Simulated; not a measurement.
## A computed series for AlAs: response to strain

Base system: AlAs in the zinc blende structure (space group F-43m, No. 216).

```
CELL_PARAMETERS angstrom
      0.00000     2.83735     2.83735
      2.83735     0.00000     2.83735
      2.83735     2.83735     0.00000
ATOMIC_POSITIONS crystal
  As 0.25000 0.25000 0.25000
  Al 0.00000 0.00000 0.00000
```

Cartesian axes are those of the cell as printed.

Strains are applied to the cell and any free atomic positions relax; under biaxial strain the out-of-plane vector relaxes too.

Computed with an electronic-structure code, PBEsol, PAW, cutoff 420 eV, spin-orbit coupling left out.

Notes on the quantities. energy relative to the base: free energy F.

```json
[
 {"variant": "base", "electron mass": "0.87 mₑ along k, 0.24 mₑ across (at X)", "gap character": "indirect, Γ → X", "energy relative to the base": "0 meV/atom"},
 {"variant": "biaxial strain −0.51 %, plane normal [001], relaxed out of plane", "electron mass": "0.74 mₑ along k, 0.24 mₑ across (at X)", "gap character": "indirect, Γ → X", "energy relative to the base": "+0.4 meV/atom"},
 {"variant": "biaxial strain +4.88 %, plane normal [001], relaxed out of plane", "electron mass": "2.0 mₑ along k, 0.28 mₑ across (at X)", "gap character": "indirect, Γ → M", "energy relative to the base": "+33 meV/atom"},
 {"variant": "biaxial strain +1.75 %, plane normal [110], relaxed out of plane", "electron mass": "0.86 mₑ along k, 0.24 mₑ across (at T)", "gap character": "indirect, Γ → T", "energy relative to the base": "+6.4 meV/atom"},
 {"variant": "isotropic strain −5.69 %", "electron mass": "0.70 mₑ along k, 0.21 mₑ across (at X)", "gap character": "indirect, Γ → X", "energy relative to the base": "+181 meV/atom"},
 {"variant": "isotropic strain −3.88 %", "electron mass": "0.73 mₑ along k, 0.22 mₑ across (at X)", "gap character": "indirect, Γ → X", "energy relative to the base": "?"},
 {"variant": "isotropic strain +1.40 %", "electron mass": "0.87 mₑ along k, 0.24 mₑ across (at X)", "gap character": "indirect, Γ → X", "energy relative to the base": "+8.7 meV/atom"},
 {"variant": "uniaxial strain ε_yy = +0.55 %", "electron mass": "0.86 mₑ along k, 0.24 mₑ across (at X)", "gap character": "indirect, Γ → X", "energy relative to the base": "+0.2 meV/atom"},
 {"variant": "tensor shear ε_xz = −2.12 %", "electron mass": "–", "gap character": "indirect, Γ → X", "energy relative to the base": "?"},
 {"variant": "tensor shear ε_xz = +3.36 %", "electron mass": "–", "gap character": "indirect, Γ → X", "energy relative to the base": "+17 meV/atom"}
]
```

Question: Some entries are withheld; estimate them.

Answer: 
- isotropic strain −3.88 %, energy relative to the base: +79 meV/atom
- tensor shear ε_xz = −2.12 %, energy relative to the base: +6.6 meV/atom

A biaxial case was relaxed in a doubled cell and then solved in the primitive one. Masses are band curvatures over ±0.01 Å⁻¹ around the edge. So short a step leaves numerical noise in the heavy mass along k: its drop from 0.87 to 0.74 mₑ at −0.51 % biaxial strain is too large for so small a strain and shouldn't be read as a strain effect. Along k means along the line from Γ to the band edge. Whether these cells are dynamically stable was not tested. k-point labels follow each cell's own Brillouin zone.
